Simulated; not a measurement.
## V2O5 (space group P2_1/m, No. 11; a cell from a computed database, its experimental status unchecked; layered, stacked along the Cartesian z axis)

```xyz
14
Lattice="6.2470 0.0000 0.0000 0.0000 3.5402 0.0000 -0.1359 0.0000 7.7066" Properties=species:S:1:pos:R:3 pbc="T T T"
V      4.6305     2.6552     1.9856
V      1.4806     0.8851     5.7210
V      1.2089     2.6552     0.7031
V      4.9022     0.8851     7.0035
O      4.6207     0.8851     1.3793
O      1.4904     2.6552     6.3273
O      0.2359     2.6552     2.1229
O      5.8752     0.8851     5.5837
O      2.7458     2.6552     1.2574
O      3.3653     0.8851     6.4492
O      0.9031     0.8851     0.2323
O      5.2079     2.6552     7.4743
O      4.2389     2.6552     3.5002
O      1.8722     0.8851     4.2064
```

Method: PBEsol/PAW, spin-orbit coupling left out. Settings: 5×8×4 k-points, 0.05 eV Fermi–Dirac smearing.

| Quantity | Value |
|---|---|
| Volume per atom | 12.17 Å³ |
| Density | 3.54 g/cm³ |
| Band gap | 1.52 eV, indirect, from a point on the line A–E (0.86 of the way to E) → B |
| Total energy | -1225.456 eV/atom (σ→0; compares only within this code and set-up) |

Stability against distortions was not tested. Seeded moments were not kept for the base. The final runs are not spin-polarised. No dispersion term is included in the PBEsol runs.
